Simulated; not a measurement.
**How far PBE and r2SCAN part for Ga$_{2}$S$_{3}$, uniaxial strain ε_xx = −0.77 %**

Start from Ga₂S₃ (space group P-3m1, No. 164; a = 3.5678 Å, c = 10.0670 Å). Axes: x lies along a and z along c of the hexagonal cell.

(Cell as relaxed with PBE.)

Levels (PAW): PBE (420 eV, scalar-relativistic without spin-orbit coupling); r2SCAN (500 eV, without spin-orbit coupling).

Each level relaxes its own structure.

```tsv
base	PBE	r2SCAN
volume per atom	22.20 Å³	19.99 Å³
lattice parameter a	3.568 Å	3.537 Å
band gap	0.53 eV	0.71 eV
```

Perturbation: the cell is compressed by 0.77 % along x with no lateral relaxation; the atoms relax in the strained cell.

| quantity | PBE | r2SCAN |
|---|---|---|
| pressure | 0.43 GPa | ___ |
| largest internal atomic displacement | 0.019 Å | ___ |
| valley order (the lowest conduction-band minima on the path, energy above the VBM, named in the base's zone) | M (1/2, 0, 0) 0.48 eV; M (0, 1/2, 0) 0.54 eV; L (1/2, 0, 1/2) 0.57 eV; L (0, 1/2, 1/2) 0.63 eV | ___ |

Task: Given the PBE results, estimate those of r2SCAN.

Result: 
- pressure, r2SCAN: 0.55 GPa
- largest internal atomic displacement, r2SCAN: 0.019 Å
- valley order (the lowest conduction-band minima on the path, energy above the VBM, named in the base's zone), r2SCAN: M (1/2, 0, 0) 0.67 eV; M (0, 1/2, 0) 0.74 eV; L (1/2, 0, 1/2) 0.95 eV; L (0, 1/2, 1/2) 1.01 eV

PBE's pressure lies 0.12 GPa below r2SCAN's; both order the valleys alike; the two agree on the largest internal atomic displacement. Neither level is exact; r2SCAN is the comparison here, not a measurement.

Relaxations keep the symmetry of their start, so a distortion to a lower symmetry or another phase is not found. The base is a generated model structure; Ga2S3 need not exist in this form.
